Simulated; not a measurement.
```yaml
crystal:
  lattice:
    - [4.36742, 0.00000, 0.00000]
    - [-2.18371, 3.78230, 0.00000]
    - [0.00000, 0.00000, 28.66067]
  atoms:
    - { symbol: In, position: [0.00000, 0.00000, 0.00014] }
    - { symbol: As, position: [0.00000, 0.00000, 0.09390] }
    - { symbol: In, position: [0.66667, 0.33333, 0.12511] }
    - { symbol: As, position: [0.66667, 0.33333, 0.21849] }
    - { symbol: In, position: [0.33333, 0.66667, 0.24991] }
    - { symbol: As, position: [0.33333, 0.66667, 0.34367] }
    - { symbol: In, position: [0.66667, 0.33333, 0.37505] }
    - { symbol: As, position: [0.66667, 0.33333, 0.46875] }
    - { symbol: In, position: [0.33333, 0.66667, 0.50014] }
    - { symbol: As, position: [0.33333, 0.66667, 0.59390] }
    - { symbol: In, position: [0.66667, 0.33333, 0.62511] }
    - { symbol: As, position: [0.66667, 0.33333, 0.71849] }
    - { symbol: In, position: [0.00000, 0.00000, 0.74991] }
    - { symbol: As, position: [0.00000, 0.00000, 0.84367] }
    - { symbol: In, position: [0.66667, 0.33333, 0.87505] }
    - { symbol: As, position: [0.66667, 0.33333, 0.96875] }
```

Level of theory: PBE (plane waves to 420 eV, PAW). No spin–orbit coupling; PBE gaps are too small against experiment. Its k-point mesh 12×12×2, Fermi–Dirac width 0.01 eV.

Which polytype is this, and how does it compare with the cubic form?

InAs 8H (hchhhchh), stacking ACBCBCAC, hexagonality 75 %, space group P6_3mc (a stacking that need not occur in nature); +6.5 meV/atom against 3C, layer spacing over a = 0.8203 (ideal 0.8165).
